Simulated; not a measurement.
Functionals compared on the (111) surface of C49 TiSi2 in its 1x1 cell (cut with top plane Si + Ti, bottom plane Si + Ti), outermost plane spacing 0.11 Å in the ideal cut, in the program (plane waves, PAW). The structure was relaxed with PBE; the other rows are single points on it, each with its references at the same level. Cutoff 420 eV (500 eV for r2SCAN).

Set-up: 30 atoms, Si20Ti10, 11.7 Å thick at the start; mesh 8x6x1; 0.1 eV smearing; dipole correction on; all atoms relaxed; start symmetry kept, larger cells not searched; no spin, no spin-orbit, no U. These notes are the PBE run's.

```json
[
 {"functional": "PBE", "surface energy (J/m²)": "1.66", "work function of the top face (eV)": "4.23", "rough cost of the single point": "–"},
 {"functional": "LDA", "surface energy (J/m²)": "2.05", "work function of the top face (eV)": "4.46", "rough cost of the single point": "about 3 core-minutes (a rough figure)"},
 {"functional": "PBEsol", "surface energy (J/m²)": "1.94", "work function of the top face (eV)": "4.29", "rough cost of the single point": "very roughly 3 core-minutes"},
 {"functional": "RPBE", "surface energy (J/m²)": "___", "work function of the top face (eV)": "___", "rough cost of the single point": "around 3 core-minutes (rough)"},
 {"functional": "r2SCAN", "surface energy (J/m²)": "1.77", "work function of the top face (eV)": "4.27", "rough cost of the single point": "around 7 core-minutes (rough)"}
]
```

**Question.** Some entries are withheld; supply them.

**Answer.** 
- RPBE, surface energy (J/m²): 1.47
- RPBE, work function of the top face (eV): 4.12

The program is a code for electronic structure.
